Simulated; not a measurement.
Here is the system:

End structure of H on the 1x1 (100) surface of rock-salt TiC (cut with top plane C + Ti), one in a 2x2 cell, started at the site 'bridge C-Ti (span 2.2 Å)':

```xyz
33
Lattice="6.1278 0.0000 0.0000 0.0000 6.1278 0.0000 0.0000 0.0000 25.5000" Properties=species:S:1:pos:R:3 pbc="T T T"
C      0.0000     0.0000     9.4610
C      0.0000     3.0639     9.4610
C      3.0639     0.0000     9.4610
C      3.0639     3.0639     9.4610
Ti     1.5320     1.5320     9.5815
Ti     1.5320     4.5959     9.5815
Ti     4.5959     1.5320     9.5815
Ti     4.5959     4.5959     9.5815
C      1.5320     1.5320    11.6665
C      1.5320     4.5959    11.6665
C      4.5959     1.5320    11.6665
C      4.5959     4.5959    11.6665
Ti     0.0000     0.0000    11.6842
Ti     0.0000     3.0639    11.6842
Ti     3.0639     0.0000    11.6842
Ti     3.0639     3.0639    11.6842
C      0.0023     0.0023    13.8420
C      0.0027     3.0623    13.8427
C      3.0623     0.0027    13.8427
C      3.0619     3.0619    13.8435
Ti     1.5312     1.5312    13.8186
Ti     1.5327     4.5959    13.8120
Ti     4.5959     1.5327    13.8120
Ti     4.5962     4.5962    13.7935
C      1.5362     1.5362    16.0950
C      1.5338     4.5977    16.0337
C      4.5977     1.5338    16.0337
C      4.5988     4.5988    16.0343
Ti    -0.0232    -0.0232    15.9020
Ti    -0.0230     3.0903    15.9031
Ti     3.0903    -0.0230    15.9031
Ti     3.0901     3.0901    15.9044
H      1.4732     1.4732    17.2168
```

Slab: 33 atoms, 6.6 Å thick at the start under the adsorbate (thin: gaps and levels are the slab's own); k 5x5x1, smearing 0.1 eV, dipole-corrected; 16 atoms held, the rest relaxed; symmetry of the start imposed; no spin, no spin-orbit, no U, no dispersion correction. At the end it is bonded to C. In PBE it is, or lies within 0.03 eV of, the lowest of the starts that converged.

A negative adsorption energy means that the adsorbate is more stable on the surface than in its reference.

Q: Estimate the change of the work function that PBE returns for this input.

A: -0.69 eV

Q: What work function of the top face does PBE give?

A: 3.76 eV

Q: Predict the adsorption energy against ½ H2(g) from PBE.

A: -0.47 eV

Q: Estimate the change of the step from the bottom to the top vacuum level, against the clean slab that PBE returns for this input.

A: -0.67 eV
